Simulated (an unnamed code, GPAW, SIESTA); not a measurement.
## Code comparison for Hf2Ge (I4/mcm, 6 atoms in the cell)

Self-consistent single point.

```yaml
crystal:
  lattice:
    - [-3.25803, 3.25803, 2.62054]
    - [3.25803, -3.25803, 2.62054]
    - [3.25803, 3.25803, -2.62054]
  atoms:
    - { symbol: Hf, position: [0.34424, 0.15576, 0.50000] }
    - { symbol: Hf, position: [0.65576, 0.84424, 0.50000] }
    - { symbol: Hf, position: [0.15576, 0.65576, 0.81152] }
    - { symbol: Hf, position: [0.84424, 0.34424, 0.18848] }
    - { symbol: Ge, position: [0.25000, 0.25000, 0.00000] }
    - { symbol: Ge, position: [0.75000, 0.75000, 0.00000] }
```

Shared settings, as the unnamed code writes them: kpoints.mp_grid.grid = 7 7 7; scf.occupations.method = gaussian; scf.occupations.width = 0.1 eV. Potentials and cutoffs stand in the table.

```
code                                                                                                                            model  pressure (GPa)  largest force (eV/Å)       cutoff
------  -----------------------------------------------------------------------------------------------------------------------------  --------------  --------------------  -----------
SIESTA  GGA PBEsol, numerical atomic orbitals DZP, PseudoDojo PBEsol standard norm-conserving potentials (rewritten from UPF to PSML)            2.48                 0.298  grid 300 Ry
unnamed                                                                                               PBEsol, PAW files made with PBE            1.81                 0.004      default
GPAW                                                                            PBEsol, GPAW PAW datasets PBEsol (made by gpaw-setup)            2.54                 0.003       600 eV
```

On the unnamed code's run: spin-orbit coupling is off.

The spread over the programs that give each value: pressure within 0.73 GPa; largest force within 0.295 eV/Å.

SIESTA uses small atom-centred bases, whose incompleteness enters pressures, forces and empty levels differently from a plane-wave cutoff. The unnamed code's pressure is given at a fixed set of plane waves, as the other plane-wave codes print theirs; with its correction for the finite basis it is 1.87 GPa. In the force vectors, SIESTA (by 0.301) lies more than 0.08 eV/Å from the median of the plane-wave programs.

On the base mesh (5 5 5) the same programs gave: the unnamed code pressure 1.72 GPa; GPAW pressure 2.45 GPa; SIESTA pressure 2.41 GPa. Forces depend far more on the mesh: GPAW's largest force is 0.123 eV/Å on the base mesh against 0.003 eV/Å in the table, so the tiny plane-wave forces there are not shown to be converged with k-points.

The starting cell comes from a database of computed structures (which also holds hypothetical and non-ambient phases and stackings), without a prior relaxation at this level. Its lattice was rescaled by a random factor within 2.5 % of one.

Left out of this page: Elk (not drawn, or without a comparable value).

Keys are those of the unnamed code.
